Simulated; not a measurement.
A self-consistent single point of Ca2AsI (R3m, 4 atoms in the cell) with the unnamed code.

Computed with LDA (PW92), default PAW files made with PBE (plane waves; the unnamed code).

The change in words: lattice scaled by 0.98; kpoints.mp_grid.grid: 7 7 7 → 14 14 14. Reference geometry:
```
CELL_PARAMETERS angstrom
      2.20485     1.27297     7.47320
     -2.20485     1.27297     7.47320
      0.00000    -2.54594     7.47320
ATOMIC_POSITIONS crystal
  Ca 0.23351 0.23351 0.23351
  Ca 0.76872 0.76872 0.76872
  As 0.50000 0.50000 0.50000
  I  0.00000 0.00000 0.00000
```

Reference input (self-consistent single point, DFT, LDA (PW92), plane waves, default PAW files made with PBE): basis.ecutwfc = 420 eV; kpoints.mp_grid.grid = 7 7 7; hamiltonian.xc = lda; hamiltonian.pseudopotentials = {kind: paw} (the program's default PAW files); scf.occupations.method = fixed. This run's input differs from it in these lines:

Unnamed-code input:
```diff
@@ -3,5 +3,5 @@
   lattice:
-    - [2.204845, 1.272967, 7.473200]
-    - [-2.204845, 1.272967, 7.473200]
-    - [0.000000, -2.545935, 7.473200]
+    - [2.160748, 1.247508, 7.323736]
+    - [-2.160748, 1.247508, 7.323736]
+    - [0.000000, -2.495016, 7.323736]
   atoms:
@@ -14,3 +14,3 @@
 kpoints:
-  mp_grid: { grid: [7, 7, 7] }
+  mp_grid: { grid: [14, 14, 14] }
 hamiltonian:
```

Output, abridged:

```
SCF iter   1: F=—  HF=-15680.635533 eV  |F-HF|=—  |Δ(HF+E_count)|=         —  Δρ=4.55e-3  dr2=1.20e-2  ethr=1.77e-3  ⟨swp⟩=6.0  Hψ=39155  notcnv=0  defer=995
all-band conjugate gradients solve this SCF's bands
preconditioner: auto → Resta (q_TF=auto, 2.379 Å⁻¹)
SCF iter   2: F=—  HF=-15680.633402 eV  |F-HF|=—  |Δ(HF+E_count)|=   2.13e-3  Δρ=2.49e-3  dr2=4.14e-3  ethr=2.30e-5  ⟨swp⟩=3.3  Hψ=15111  notcnv=0  defer=1147
   [... lines left out ...]
SCF iter   4: F=—  HF=-15680.632972 eV  |F-HF|=—  |Δ(HF+E_count)|=   1.49e-5  Δρ=9.20e-5  dr2=7.73e-6  ethr=2.73e-7  ⟨swp⟩=2.0  Hψ=15493  notcnv=0  defer=1141
SCF iter   5: F=—  HF=-15680.632974 eV  |F-HF|=—  |Δ(HF+E_count)|=   2.08e-6  Δρ=2.54e-5  dr2=1.01e-6  ethr=1.49e-8  ⟨swp⟩=2.0  Hψ=14308  notcnv=0  defer=1113
SCF iter   6: F=—  HF=-15680.632974 eV  |F-HF|=—  |Δ(HF+E_count)|=   5.66e-8  Δρ=1.07e-5  dr2=1.15e-7  ethr=1.94e-9  ⟨swp⟩=2.0  Hψ=14236  notcnv=0  defer=1113
SCF iter   7: F=-15680.632974 eV  HF=-15680.632974 eV  |F-HF|=4.45e-9  |Δ(HF+E_count)|=   1.42e-8  Δρ=3.48e-6  dr2=1.34e-8  ethr=1.92e-10  ⟨swp⟩=15.9  Hψ=60688  notcnv=0
SCF 1 converged in 7 iterations: F = -15680.632974 eV  dr2 = 1.34e-8
Free energy (F): -15680.632974 eV
Internal energy: -15680.632974 eV  (E = F + TS)
E sigma→0 (E₀):  -15680.632974 eV
Fermi energy:    7.225057 eV
--- Forces (eV/Å), atoms counted from 1 ---
  atom   1  Ca     0.00000000     0.00000000    -0.17953233
  atom   2  Ca     0.00000000    -0.00000000     0.05225458
  atom   3  As     0.00000000     0.00000000     0.09994589
  atom   4  I      0.00000000     0.00000000     0.02735021
--- Stress (GPa, compression-positive) ---
       -1.590957      -0.000000       0.000000
        0.000000      -1.590957      -0.000000
        0.000000      -0.000000      -1.569914
  P = ⅓ Tr σ = -1.5839 GPa (-15.839 kbar)
  The stress holds the Pulay correction. Without it, at fixed plane waves, as pw.x and ABINIT print it: P = -1.6015 GPa
```

The run converged in 7 iterations. Against the reference run the free energy drops by 30.2 meV/atom, the pressure goes from -3.52 to -1.58 GPa, the largest force goes from 0.364 to 0.180 eV/Å and the gap on the mesh goes from 1.426 to 1.296 eV.

The starting cell comes from a database of computed structures (which also holds hypothetical and non-ambient phases and stackings), without a prior relaxation at this level. Its lattice was rescaled by up to half a per cent. One atom was moved a little off its site on purpose. For this run, on top of that: lattice scaled by 0.98. Spin-orbit coupling is off. The unnamed code's pressure includes its estimate of the finite-basis (Pulay) stress.

Cost on one core of a shared machine: roughly 60 s.
